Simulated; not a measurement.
A periodic model of liquid or glassy (it is in mid-quench) Mg$_{15}$Al$_{30}$O$_{60}$: The frame is taken from the quench, at a set temperature of 1485 K (mean kinetic temperature of the ramp that ends there 1553 K), run with the CHGNet potential and a short-range wall. O atoms were pushed apart under 1.9 Å during the dynamics, to hinder bonds among them. The volume is set by the preparation, not predicted. It is a model cell: composition and starting density were chosen by hand, and all elements were melted together. The stretch lasted under a few ps.

```
Al2MgO4
1.0
   10.64095     0.00000     0.00000
    0.00000    10.64095     0.00000
    0.00000     0.00000    10.64095
Mg Al O
15 30 60
Cartesian
  5.12730   9.10376   1.43687
  6.32470   4.77264   1.84584
  4.06174   3.01574   8.56430
  8.76904   8.19940   0.67560
  8.73563   2.14232   2.08100
  0.47844   8.15695   3.35482
 10.58676   0.10411   2.32956
  1.16430   7.46659   9.03498
  1.93544   8.13652   1.11962
  1.56359   2.07142   9.95270
  4.18558   0.44107  10.11318
  4.41490   3.69657   4.99696
 10.59514   7.22794   6.40813
  6.31984   4.56890   7.18576
  1.54474   5.08539   3.98129
  3.71686   3.15630   1.55344
  7.61104   4.82834   5.08320
  9.96314   0.37857   5.23615
  1.14152  10.36527   7.15908
  7.00572   1.90114   5.18140
  2.83245   0.21635   2.37059
  5.70353   1.29808   2.80273
  4.77029   6.57060   4.97136
  7.30081  10.45554   0.42660
  4.11881   0.82694   6.44667
  6.56410   0.54128   8.01920
  6.62172   7.86110   6.76249
  7.34941   2.78956   9.69253
  0.02505  10.23411  10.03471
  1.06282   5.10375   1.09409
  8.95290   9.24992   7.77885
  8.53478   5.91715   8.05029
  0.90846   4.50705   8.42742
  1.34334   2.39650   3.53104
  9.13979   6.02873   2.89681
  8.32088   9.26391   2.93789
  3.49075   6.19831   0.11221
  6.54157   6.51545   9.77559
  9.40135   4.63367  10.56815
  3.42415   5.80538   7.83480
  2.60664   8.24519   6.34422
  3.59708   6.64420   2.86014
  1.66187   2.33084   6.55047
  5.42525   9.35110   4.37707
  9.19481   2.90358   7.25853
  8.28011   4.84674   6.64011
  0.75495   9.30684   8.88294
  6.61068   6.40859   8.08701
  3.44140   2.26714  10.58683
  8.16922   4.72210   3.33408
  9.91338  10.38858   6.93498
  1.01360   8.86489   6.05964
  2.06430   3.39259   4.98148
  1.01375   1.19744   5.54184
  2.98758   4.66598   0.84774
  9.75546   9.62805   4.04743
  1.16828   3.96623   2.46486
  8.75832   7.60945   7.34730
 10.25012   1.90724   3.28836
  0.51462   0.94146   0.34625
  1.73647   9.46820   3.11808
  2.59823   4.31140   8.04649
  3.10285  10.06907   0.80900
  8.77374  10.49560   1.50043
  1.63404   6.56279  10.57484
  7.24008   2.04761   3.34245
  5.84797   0.60851   5.81292
  7.36271   9.46634   7.16402
  6.61257   6.58054   5.34046
  6.86877   8.75791   0.26228
  7.61108   2.05057   7.80013
  4.81084   0.60226   8.26024
  1.98845   6.56111   2.56856
  5.32076   2.96806   2.17480
  5.94294   3.72484   9.02974
  3.15492   7.25185   4.89428
  2.76578   1.93831   2.50852
  5.91001   5.87242   0.58786
  1.44099   1.25064   8.05032
  6.47682   3.58713   5.46032
  8.74202   1.79975   5.66924
  8.36603   6.10311   9.74873
 10.15804   5.71748   1.37250
  5.65951   0.28785   1.40794
  4.40108   5.22463   3.53573
  4.45169  10.57970   3.45956
  7.13450   0.96996   9.84774
  3.03987  10.12667   6.56318
  0.51871   4.22845  10.22616
  5.39197   7.82963   3.39293
  7.02955   9.99412   3.83384
  3.88820   7.51542   1.25954
 10.47512   5.94739   7.95984
  4.16738   6.26861   9.31356
  3.58936   2.44180   6.56604
  2.27249   7.10399   7.66484
  8.91856   3.77239   8.87903
  8.85990   9.76380   9.35432
  7.89644   3.38826   0.68881
  4.33172   5.39451   6.36740
 10.21098   6.47421   4.37472
  0.24678   3.29604   7.20615
  0.08131   8.96007   1.03438
  8.45788   7.59560   2.46250
  5.05235   8.36740   6.25678
```

Calculation: PBE, scalar-relativistic without spin-orbit coupling (plane waves to 420 eV, PAW). Sampling: the zone centre alone; Fermi-Dirac width 0.1 eV; no spin polarisation.

Question: What static pressure (without the ions' kinetic part) does the frame have on this sampling and cutoff?

Answer: 0.78 GPa

Question: Give the DFT forces beside those of the CHGNet potential, and the mean absolute difference of the components.

Answer: 
| atom | Fx | Fy | Fz | Fx CHGNet | Fy CHGNet | Fz CHGNet |
|---|---|---|---|---|---|---|
| Mg1 | -0.69 | -2.34 | 0.86 | -0.59 | -2.07 | 0.68 |
| Mg2 | 1.10 | -2.95 | 2.64 | 1.00 | -2.94 | 2.50 |
| Mg3 | 1.00 | -0.36 | 1.05 | 0.73 | -0.28 | 0.65 |
| Mg4 | 1.28 | -0.39 | -2.42 | 0.99 | -0.34 | -2.21 |
| Mg5 | -0.62 | 0.64 | 0.71 | -0.49 | 0.52 | 0.55 |
| Mg6 | -0.60 | -0.92 | 1.58 | -0.41 | -0.86 | 1.39 |
| Mg7 | 0.79 | -1.02 | -0.95 | 0.87 | -0.67 | -0.89 |
| Mg8 | -1.99 | 0.28 | 0.50 | -2.11 | 0.33 | 0.66 |
| Mg9 | 0.13 | 1.92 | 0.75 | 0.03 | 1.75 | 0.67 |
| Mg10 | 0.01 | 0.17 | 0.14 | -0.04 | 0.25 | -0.08 |
| Mg11 | -0.26 | 0.53 | 1.09 | -0.17 | 0.34 | 1.13 |
| Mg12 | -1.55 | 0.98 | 0.51 | -1.43 | 0.64 | 0.39 |
| Mg13 | -1.14 | -0.51 | -1.27 | -0.97 | -0.33 | -1.06 |
| Mg14 | -1.39 | 0.01 | 1.91 | -1.27 | -0.02 | 1.65 |
| Mg15 | -0.54 | 0.98 | 0.40 | -0.51 | 0.99 | 0.41 |
| Al16 | -1.72 | 0.43 | -2.63 | -1.51 | 0.24 | -2.04 |
| Al17 | 0.36 | 3.17 | -3.50 | 0.06 | 2.84 | -3.48 |
| Al18 | -0.40 | 1.51 | 0.20 | -0.19 | 1.37 | 0.40 |
| Al19 | 0.07 | -0.74 | -0.16 | -0.15 | -0.33 | -0.12 |
| Al20 | 2.36 | -1.49 | -0.37 | 1.71 | -1.34 | -0.80 |
| Al21 | 0.95 | -4.66 | 0.91 | 0.70 | -4.10 | 1.03 |
| Al22 | 0.94 | -0.59 | -0.45 | 0.77 | -0.28 | 0.14 |
| Al23 | 2.46 | 1.04 | 1.30 | 2.10 | 1.00 | 1.12 |
| Al24 | -0.09 | -0.25 | 0.13 | -0.09 | -0.23 | 0.10 |
| Al25 | 2.11 | -2.75 | 1.84 | 1.87 | -2.34 | 1.34 |
| Al26 | 2.20 | -0.20 | -1.04 | 1.96 | -0.52 | -1.02 |
| Al27 | 1.52 | -0.99 | 0.11 | 1.48 | -0.77 | 0.30 |
| Al28 | 0.03 | 0.42 | -2.45 | 0.25 | 0.40 | -2.06 |
| Al29 | -2.98 | -1.08 | 2.85 | -2.83 | -0.63 | 2.61 |
| Al30 | 4.93 | 0.10 | 0.68 | 4.44 | -0.07 | 0.45 |
| Al31 | -0.19 | 0.67 | -0.46 | -0.15 | 0.79 | -0.62 |
| Al32 | 2.34 | 0.75 | -1.37 | 2.07 | 0.58 | -1.21 |
| Al33 | -2.86 | 0.69 | -0.70 | -2.42 | 0.46 | -0.61 |
| Al34 | -1.53 | 2.87 | 0.77 | -1.17 | 2.34 | 0.64 |
| Al35 | 2.44 | 1.42 | 0.81 | 2.48 | 1.55 | 0.39 |
| Al36 | -0.30 | 1.74 | 2.94 | -0.36 | 1.46 | 2.43 |
| Al37 | -0.62 | -0.70 | 3.51 | -0.62 | -0.56 | 3.59 |
| Al38 | -0.92 | -0.72 | 2.79 | -0.89 | -0.14 | 2.50 |
| Al39 | -2.39 | -0.04 | -1.18 | -1.90 | -0.04 | -0.95 |
| Al40 | 1.34 | 0.84 | -0.98 | 1.13 | 0.69 | -0.99 |
| Al41 | 2.71 | 1.54 | -2.10 | 2.59 | 1.30 | -1.85 |
| Al42 | 3.39 | 2.76 | -0.06 | 3.33 | 2.32 | -0.07 |
| Al43 | 1.00 | 3.02 | 0.68 | 1.21 | 2.82 | 0.76 |
| Al44 | 0.98 | -0.44 | 0.58 | 0.76 | -0.23 | 0.46 |
| Al45 | -2.87 | -0.74 | -0.28 | -2.29 | -0.49 | -0.33 |
| O46 | 1.21 | -1.25 | 0.76 | 1.20 | -1.16 | 0.68 |
| O47 | 2.27 | -0.67 | -2.68 | 2.24 | -0.70 | -2.44 |
| O48 | -0.01 | 1.05 | -2.17 | -0.20 | 0.58 | -2.14 |
| O49 | 0.31 | -0.31 | -1.63 | 0.49 | -0.36 | -1.49 |
| O50 | -1.97 | -0.30 | 1.19 | -1.95 | -0.41 | 1.44 |
| O51 | 1.00 | 1.00 | -1.13 | 1.04 | 0.80 | -1.19 |
| O52 | -0.77 | -1.47 | 0.19 | -0.74 | -1.49 | 0.38 |
| O53 | -0.49 | 0.71 | -1.61 | -0.43 | 0.80 | -1.59 |
| O54 | -2.08 | -3.64 | -2.83 | -2.23 | -3.67 | -2.74 |
| O55 | 1.01 | -0.22 | 0.70 | 1.03 | -0.12 | 0.70 |
| O56 | -0.26 | 0.89 | -0.94 | -0.32 | 0.90 | -0.86 |
| O57 | -0.40 | -1.05 | 0.88 | -0.26 | -1.01 | 0.85 |
| O58 | 0.77 | -2.09 | -1.24 | 0.72 | -2.32 | -1.24 |
| O59 | 1.57 | -1.91 | -0.43 | 1.48 | -1.81 | -0.43 |
| O60 | -0.78 | 0.23 | 0.49 | -0.65 | 0.08 | 0.44 |
| O61 | 1.62 | 3.71 | -1.74 | 1.47 | 3.27 | -1.69 |
| O62 | -1.13 | -0.95 | 1.35 | -1.00 | -0.71 | 1.44 |
| O63 | 0.84 | -0.13 | -0.53 | 0.72 | -0.05 | -0.52 |
| O64 | -2.38 | 0.01 | 0.90 | -2.27 | 0.05 | 0.96 |
| O65 | 0.97 | 0.04 | 0.15 | 1.01 | 0.07 | 0.38 |
| O66 | -1.06 | -1.40 | 1.71 | -0.95 | -1.41 | 1.68 |
| O67 | -1.00 | 1.87 | -0.15 | -0.90 | 1.71 | 0.12 |
| O68 | -3.27 | 2.31 | 0.90 | -3.16 | 2.18 | 0.66 |
| O69 | 1.09 | -2.22 | 0.36 | 1.25 | -2.12 | 0.33 |
| O70 | -0.82 | -0.79 | 0.08 | -0.67 | -0.92 | 0.36 |
| O71 | -0.62 | -0.35 | -0.32 | -0.74 | -0.48 | -0.24 |
| O72 | 0.12 | 0.65 | 0.27 | 0.22 | 0.74 | 0.29 |
| O73 | -4.62 | -0.33 | 0.18 | -4.24 | -0.35 | 0.50 |
| O74 | -1.34 | 0.31 | 0.28 | -1.30 | 0.52 | -0.04 |
| O75 | -0.74 | -0.26 | -0.70 | -0.67 | -0.14 | -0.49 |
| O76 | -1.52 | -0.08 | -0.42 | -1.39 | -0.09 | -0.46 |
| O77 | -0.56 | -0.42 | 1.09 | -0.40 | -0.22 | 0.82 |
| O78 | -0.40 | 1.78 | -1.81 | -0.46 | 1.62 | -1.95 |
| O79 | 1.20 | 0.71 | 1.42 | 1.17 | 0.43 | 1.28 |
| O80 | -2.47 | -0.93 | -0.30 | -2.18 | -0.81 | -0.08 |
| O81 | 1.03 | 0.20 | -0.31 | 0.95 | 0.15 | -0.09 |
| O82 | 0.41 | 0.38 | 3.56 | 0.41 | 0.35 | 3.53 |
| O83 | -4.44 | -0.03 | 0.04 | -4.28 | 0.21 | 0.20 |
| O84 | 2.16 | 0.00 | -3.06 | 2.08 | 0.01 | -3.31 |
| O85 | 0.43 | 0.01 | 1.13 | 0.34 | 0.01 | 1.09 |
| O86 | -1.12 | 1.54 | 0.39 | -1.04 | 1.20 | 0.56 |
| O87 | -1.32 | 1.05 | -0.52 | -1.31 | 1.15 | -0.55 |
| O88 | -1.22 | -1.01 | 0.23 | -1.19 | -1.05 | 0.21 |
| O89 | 0.00 | -1.46 | -1.16 | -0.19 | -1.32 | -1.31 |
| O90 | -2.26 | 0.03 | 0.50 | -2.16 | 0.07 | 0.35 |
| O91 | -0.71 | -0.79 | -0.19 | -0.39 | -0.65 | -0.33 |
| O92 | -0.40 | -0.47 | -0.28 | -0.39 | -0.40 | -0.18 |
| O93 | 1.69 | -0.54 | 0.92 | 1.61 | -0.53 | 0.87 |
| O94 | 2.40 | 0.52 | -3.87 | 2.21 | 0.42 | -3.73 |
| O95 | 0.55 | 0.07 | 0.20 | 0.58 | 0.05 | 0.48 |
| O96 | 1.25 | 0.08 | -2.29 | 1.40 | 0.10 | -2.36 |
| O97 | -0.13 | 0.29 | 1.70 | -0.07 | 0.28 | 1.73 |
| O98 | 1.83 | 0.65 | 4.33 | 1.70 | 0.66 | 4.25 |
| O99 | 1.93 | 0.78 | -0.28 | 1.55 | 0.83 | -0.48 |
| O100 | 1.26 | -0.91 | 0.12 | 1.28 | -0.76 | -0.03 |
| O101 | 0.90 | -0.16 | -0.70 | 0.89 | -0.32 | -0.63 |
| O102 | 0.81 | 0.85 | 0.30 | 0.64 | 0.91 | 0.25 |
| O103 | -0.43 | -0.63 | -0.98 | -0.44 | -0.66 | -1.00 |
| O104 | 0.13 | 0.11 | -0.06 | 0.00 | 0.07 | 0.02 |
| O105 | -0.87 | 0.37 | -1.86 | -1.07 | 0.45 | -1.81 |
(forces in eV/Å)
Mean absolute difference 0.149 eV/Å against an r.m.s. DFT component of 1.48 eV/Å.
